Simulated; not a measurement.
**Unnamed-code run on KNbO3 (Pm-3m, 5 atoms in the cell): self-consistent single point**

Level of theory: LDA (PW92), default PAW files made with PBE (plane waves; the unnamed code).

This input was run:

Unnamed-code input:
```yaml
crystal:
  lattice:
    - [4.037238, 0.000000, 0.000000]
    - [0.000000, 4.037238, 0.000000]
    - [0.000000, 0.000000, 4.037238]
  atoms:
    - { symbol: K, position: [0.000000, 0.000000, 0.000000] }
    - { symbol: Nb, position: [0.500000, 0.500000, 0.500000] }
    - { symbol: O, position: [0.000000, 0.500000, 0.500000] }
    - { symbol: O, position: [0.500000, 0.000000, 0.500000] }
    - { symbol: O, position: [0.500000, 0.500000, 0.000000] }
basis:
  ecutwfc: 420.0
kpoints:
  mp_grid:
    grid: [4, 4, 4]
    shift: [0.5, 0.5, 0.5]
hamiltonian:
  xc: lda
  pseudopotentials:
    kind: paw
scf:
  occupations:
    method: fixed
output:
  forces: true
  eigenvalues: true
  stress: true
```

Output (repeated stretches shortened):

```
WARN dft: RAYON_NUM_THREADS=1 ignored (pool sized by the plan → 1); use --threads N
Pseudopotentials: kind: paw
Pseudopotential: K, paw, valence charge 9
Pseudopotential: Nb, paw, valence charge 13
Pseudopotential: O, paw, valence charge 6
Crystal: 5 atoms, lattice volume = 65.804 Å³
Basis set: ecut = 420 eV, 1309 PW (Γ)
Bands: 25, of which v1, the nominal top of the filled ones, is band 20 counted from 1 (19 counted from 0)
Symmetry: 48 space group operations
Space group: Pm-3m (ITA 221), of the structure as read, at distance tolerance 4.0e-5 Å
k-points: 4 of 64
PAW frozen core: K, regenerated for the run's functional, and the local potential with it
PAW frozen core: Nb, regenerated for the run's functional, and the local potential with it
PAW frozen core: O, regenerated for the run's functional, and the local potential with it
Initial density: superposition of atomic densities (neutral atoms: chi_scale 0, normalization atom), corrected by the library's trained network
Initial wavefunctions: pseudopotential atomic-orbital guess
Eigensolver: davidson
Functional: x = slater, c = lda
SCF iter   1: F=—  HF=-7610.211892 eV  |F-HF|=—  |Δ(HF+E_count)|=         —  Δρ=1.88e-2  dr2=2.15e-1  ethr=1.77e-3  ⟨swp⟩=4.5  Hψ=422  notcnv=0  defer=9
all-band conjugate gradients solve this SCF's bands
preconditioner: auto → Resta (q_TF=auto, 2.511 Å⁻¹)
SCF iter   2: F=—  HF=-7610.173835 eV  |F-HF|=—  |Δ(HF+E_count)|=   3.81e-2  Δρ=8.22e-3  dr2=3.62e-2  ethr=5.37e-4  ⟨swp⟩=2.0  Hψ=174  notcnv=0  defer=9
SCF iter   3: F=—  HF=-7610.166743 eV  |F-HF|=—  |Δ(HF+E_count)|=   7.09e-3  Δρ=2.91e-3  dr2=3.96e-3  ethr=9.04e-5  ⟨swp⟩=2.0  Hψ=147  notcnv=0  defer=9
SCF iter   4: F=—  HF=-7610.165509 eV  |F-HF|=—  |Δ(HF+E_count)|=   1.23e-3  Δρ=3.76e-4  dr2=7.28e-5  ethr=9.90e-6  ⟨swp⟩=2.0  Hψ=160  notcnv=0  defer=10
SCF iter   5: F=—  HF=-7610.165516 eV  |F-HF|=—  |Δ(HF+E_count)|=   7.42e-6  Δρ=6.92e-5  dr2=5.52e-6  ethr=1.82e-7  ⟨swp⟩=1.5  Hψ=126  notcnv=0  defer=4
SCF iter   6: F=—  HF=-7610.165516 eV  |F-HF|=—  |Δ(HF+E_count)|=   6.04e-9  Δρ=2.53e-5  dr2=5.65e-7  ethr=1.38e-8  ⟨swp⟩=2.2  Hψ=141  notcnv=0  defer=4
SCF iter   7: F=-7610.165516 eV  HF=-7610.165516 eV  |F-HF|=1.02e-8  |Δ(HF+E_count)|=   4.86e-8  Δρ=5.23e-6  dr2=2.10e-8  ethr=2.50e-10  ⟨swp⟩=9.8  Hψ=465  notcnv=0
SCF 1 converged in 7 iterations: F = -7610.165516 eV  dr2 = 2.10e-8
SCF converged after 7 iterations
Free energy (F): -7610.165516 eV
Harris-Foulkes:  -7610.165516 eV  (|F-HF|=1.02e-8)
Internal energy: -7610.165516 eV  (E = F + TS)
E sigma→0 (E₀):  -7610.165516 eV
Fermi energy:    7.503537 eV
--- Per-component energies (eV) ---
  E_band       = -246.033529
  E_kinetic    = 1166.457615
  E_local      = -2413.011268  (includes V_loc(G=0)·N_el)
  E_nonlocal   = 282.850074
  E_hartree    = 810.736120
  E_xc         = -524.580919
  E_vxc        = -655.372067  (∫ρ·V_xc dr)
  E_paw        = -4146.460367  (= ΣΔE_a)
  E_vpaw       = -248.440765  (= ΣTr[D̂ρ^β])
  E_aug_tail   = 0.007378  (compensation charges beyond the density's cutoff)
  E_ewald      = -2787.138108
  E_core_change = 0.973959  (= ΣΔE_core)
  E_smearing   = -0.000000  (= −TS)
  E_closure    = 0.000000  (closes the sum)
  Σ components = -7610.165516   (vs F -7610.165516, Δ=0.00e0)
--- Forces (eV/Å), atoms counted from 1 ---
  atom   1  K     -0.00000000     0.00000000    -0.00000000
   [... zero for the other atoms too ...]
  max |Σ_I F_I| component: 4.67e-29 eV/Å
--- Stress (GPa, compression-positive) ---
      -11.243307       0.000000       0.000000
        0.000000     -11.243307       0.000000
        0.000000       0.000000     -11.243307
  P = ⅓ Tr σ = -11.2433 GPa (-112.433 kbar)
  The stress holds the Pulay correction. Without it, at fixed plane waves, as pw.x and ABINIT print it: P = -11.9805 GPa
--- Band table (eV) ---
  k-point 0: bands = ["-47.1056", "-23.2485", "-23.2474", "-23.2474", "-19.2615", "-8.9911", "-8.5497", "-8.5497", "-3.0230", "-3.0230", "-2.9450", "4.9172", "5.0438", "5.0438", "5.8508", "5.8508", "6.1635", "6.7092", "6.7092", "6.7702", "9.8462", [...]
  k-point 1: bands = ["-47.1044", "-23.3309", "-23.2446", "-23.2442", "-19.2460", "-8.9206", "-8.5290", "-7.9527", "-3.0247", "-2.9848", "-2.9091", "3.0374", "4.5193", "4.8361", "5.1433", "5.1840", "6.0342", "6.4054", "6.6181", "6.6972", "9.9928", [...]
  k-point 2: bands = ["-47.1031", "-23.3268", "-23.3261", "-23.2413", "-19.2366", "-8.7089", "-7.9963", "-7.9594", "-3.0534", "-3.0422", "-2.9397", "2.8623", "3.2381", "3.6294", "4.6877", "4.7750", "5.5516", "6.5351", "6.6074", "7.4369", "11.4754", [...]
  k-point 3: bands = ["-47.1019", "-23.3231", "-23.3226", "-23.3226", "-19.2268", "-8.0239", "-7.9092", "-7.9092", "-3.1945", "-3.1945", "-3.0919", "2.8716", "2.8716", "3.5335", "3.8749", "4.0483", "4.0483", "7.3727", "7.3727", "7.5035", "12.3067", [...]
```

The run converged in 7 iterations. Cubic KNbO3 is the high-temperature phase; at low temperature the crystal is ferroelectric, with Nb off-centre. The forces here vanish by symmetry, which doesn't show that the cubic structure is stable.

The starting cell comes from a database of computed structures (which also holds hypothetical and non-ambient phases and stackings), without a prior relaxation at this level. Its lattice was rescaled by a random factor within 2.5 % of one. With a pressure of about -11 GPa the cell is away from its equilibrium volume at this level. The unnamed code's pressure includes its estimate of the finite-basis (Pulay) stress. Without the estimate this run gives -11.98 GPa. The shifted mesh does not hold Γ, so a gap read on it misses any band edge there.
